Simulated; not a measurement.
The slab is Si(100) 2x1 dimer surface, one row of 4 dimers, 5 layers, bottom layer H-capped and fixed, every top atom capped by H; cell 7.7 x 15.3 Å; two neighbouring H replaced by OH; about 5 Å thick over the host's atoms, 24 atoms held; the lower dihydride is canted and the layers over it are shifted sideways by a few tenths of an Å, alike in all states. Calculation: PBE-D3(BJ) (plane waves to 420 eV, PAW). Sampling: 2x1x1 k points. The slab states were run without spin polarisation. Results hold for this slab, coverage and mesh. Energies are static: no zero-point or thermal part. Each state was relaxed from one prepared geometry.

End state of this step: SiH4 exchanges a ligand with a surface O-H group and H2 forms. Atoms near the product:

| atom | x (Å) | y (Å) | z (Å) |
|---|---|---|---|
| Si(32) | 1.677 | 8.299 | 7.629 |
| H(60) | 1.133 | 12.140 | 9.013 |
| H(61) | 4.621 | 12.125 | 9.007 |
| O(62) | 4.706 | 8.377 | 9.139 |
| H(63) | 2.513 | 10.017 | 10.667 |
| O(64) | 1.204 | 8.259 | 9.236 |
| H(65) | 0.416 | 7.724 | 9.440 |
| Si(a0) | 5.354 | 7.463 | 10.337 |
| H(a1) | 2.985 | 10.552 | 10.906 |
| H(a2) | 6.575 | 6.751 | 9.810 |
| H(a3) | 5.767 | 8.365 | 11.448 |
| H(a4) | 4.400 | 6.424 | 10.823 |

Problem. What energy does it take to move H2 into the gas, one a cell, with the surface relaxed behind it, and what are its closest contacts before it leaves?

Solution. 0.09 eV. Its closest contacts to the rest of the cell: H(63)...O(64) 2.62 Å, H(a1)...H(61) 2.96 Å, H(63)...H(60) 3.02 Å.
